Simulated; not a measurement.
Amorphous carbon (C₆₄)

A CHGNet melt-quench gave the starting glass, which DFT then relaxed. The hot cell started wider than the set density and was brought back towards it in steps. It is the lowest in DFT energy of 2 quenches. It is a model cell: composition and starting density were chosen by hand, and all elements were melted together. No dispersion term was used.

These are PBE, scalar-relativistic without spin-orbit coupling (plane waves to 420 eV, PAW) values and carry that method's errors. Geometry, pressure, stress and energy are those of the PBE run. Its sampling: a 2×2×2 Γ-centred mesh; Fermi-Dirac width 0.05 eV; no spin polarisation. The levels at the Fermi energy are partly filled. A closed spacing in one fast-quenched cell at PBE doesn't show the material to be a metal.

| Property | Value |
|---|---|
| Number of atoms in the cell | 64 |
| Density (held, not predicted) | 2.01 g/cm³ |
| Volume per atom | 9.94 Å³ |
| Pressure on a 2×2×2 Γ-centred mesh | -1.52 GPa |
| Largest force and stress component on that mesh (the relaxation ran on one k-point at (1/4, 1/4, 1/4)) | 0.27 eV/Å and 6.0 GPa |
| Energy relative to graphite (lowest mix at this level among the phases computed, not always the ambient ones) | 0.732 eV/atom |
| Gap on a 2×2×2 Γ-centred mesh (PBE) | within the smearing (under twice its width) |

Cut-offs for bonds: C-C 1.80 Å.

```json
{
 "Mean coordination of C": "3.09 (2 with 2, 54 with 3, 8 with 4)",
 "Mean C-C bond": "1.463 Å (spread 0.069 Å, 99 counted)",
 "Bond angle at C": "mean 116.1°, spread 16.0°"
}
```

Its density started from a set value of 2.01 g/cm³. The simulated quench (nominally 820 K/ps over its main leg) is rapid and tends to freeze in more defects than a deposited or slowly cooled glass has. Values belong to this one cell and scatter from quench to quench. The volume was held where the preparation left it, at a PBE pressure of -1.5 GPa (tension). Stress components on the final sampling reach 6.0 GPa. On a 2×2×2 Γ-centred mesh force components of up to 0.27 eV/Å stay, since the relaxation ran on one k-point at (1/4, 1/4, 1/4).
